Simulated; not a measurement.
**GeS: electrons 7.0×10^21 cm⁻³**

The reference is GeS (space group Pnma, No. 62; a = 10.0966 Å, b = 3.6442 Å, c = 4.0194 Å; layered, stacked along the Cartesian x axis).

Perturbation: electron doping at 7.0×10^21 cm⁻³ (1.04 per cell), with a uniform compensating background at fixed cell and a 300 K Fermi–Dirac width.

All numbers come from PBEsol-D3(BJ)/PAW, no SOC. k-mesh 5×13×12 (Γ-centred); smearing 0.0259 eV (Fermi–Dirac).

| quantity | base | changed | shift |
|---|---|---|---|
| gap between the host's bands | 0.56 eV | 0.33 eV | -0.238 eV |
| gap character | indirect, Γ–Z (67 % along) → Γ | indirect, Γ–Z (67 % along) → Γ | – |
| largest internal atomic displacement | – | 0.071 Å | – |
| Fermi level relative to the doped band's edge (positive inside the band; to 0.05 eV) | – | +0.90 eV | – |

Final structure:

```
CELL_PARAMETERS angstrom
     10.09656     0.00000     0.00000
      0.00000     3.64420     0.00000
      0.00000     0.00000     4.01941
ATOMIC_POSITIONS crystal
  Ge 0.11558 0.25000 0.09427
  Ge 0.38442 0.75000 0.59427
  Ge 0.88442 0.75000 0.90573
  Ge 0.61558 0.25000 0.40573
  S  0.85687 0.25000 0.48358
  S  0.64313 0.75000 0.98358
  S  0.14313 0.75000 0.51642
  S  0.35687 0.25000 0.01642
```
Cell charge -1.03523.

Carriers are added with a uniform compensating background; total energy and stress of such cells depend on the potential's zero and are not compared; many-body gap narrowing is missing at this level. No phonon test of stability was made. The D3 term's C6 switches between coordination references near this geometry, which can add small steps to energies.
